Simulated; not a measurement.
**A computed series for CaF2: response to strain**

The reference is CaF₂ in the fluorite structure (space group Fm-3m, No. 225).

```xyz
3
Lattice="0.0000 2.7555 2.7555 2.7555 0.0000 2.7555 2.7555 2.7555 0.0000" Properties=species:S:1:pos:R:3 pbc="T T T"
Ca     0.0000     0.0000     0.0000
F      1.3777     1.3777     1.3777
F      4.1332     4.1332     4.1332
```

Cartesian axes are those of the cell as printed.

Strains are applied to the cell and any free atomic positions relax; under biaxial strain the out-of-plane vector relaxes too.

Level of theory: PBE (plane waves to 420 eV, PAW, scalar-relativistic without spin-orbit coupling).

```json
[
 {"variant": "base", "band gap": "7.14 eV", "gap character": "indirect, X → Γ", "smallest direct gap": "7.39 eV"},
 {"variant": "biaxial strain −4.89 %, plane normal [001], relaxed out of plane", "band gap": "7.23 eV", "gap character": "indirect, X → Γ", "smallest direct gap": "7.48 eV"},
 {"variant": "biaxial strain −0.29 %, plane normal [001], relaxed out of plane", "band gap": "7.16 eV", "gap character": "indirect, X → Γ", "smallest direct gap": "7.41 eV"},
 {"variant": "biaxial strain +4.95 %, plane normal [001], relaxed out of plane", "band gap": "6.38 eV", "gap character": "indirect, M → Γ", "smallest direct gap": "6.57 eV"},
 {"variant": "biaxial strain +1.17 %, plane normal [110], relaxed out of plane", "band gap": "7.04 eV", "gap character": "indirect, T → Γ", "smallest direct gap": "7.27 eV"},
 {"variant": "biaxial strain +1.74 %, plane normal [111], relaxed out of plane", "band gap": "7.04 eV", "gap character": "indirect, F → Γ", "smallest direct gap": "7.27 eV"},
 {"variant": "biaxial strain +4.53 %, plane normal [111], relaxed out of plane", "band gap": "6.87 eV", "gap character": "indirect, F → Γ", "smallest direct gap": "7.08 eV"},
 {"variant": "isotropic strain −5.95 %", "band gap": "8.30 eV", "gap character": "indirect, X → Γ", "smallest direct gap": "8.56 eV"},
 {"variant": "isotropic strain −2.10 %", "band gap": "7.52 eV", "gap character": "indirect, X → Γ", "smallest direct gap": "7.79 eV"},
 {"variant": "uniaxial strain ε_xx = −4.70 %", "band gap": "7.18 eV", "gap character": "indirect, M → Γ", "smallest direct gap": "7.40 eV"}
]
```

A biaxial case was relaxed in a doubled cell and then solved in the primitive one. Whether these cells are dynamically stable was not tested. Labels are those of the standard path for the cell's own space group.

The program is a code for electronic structure.
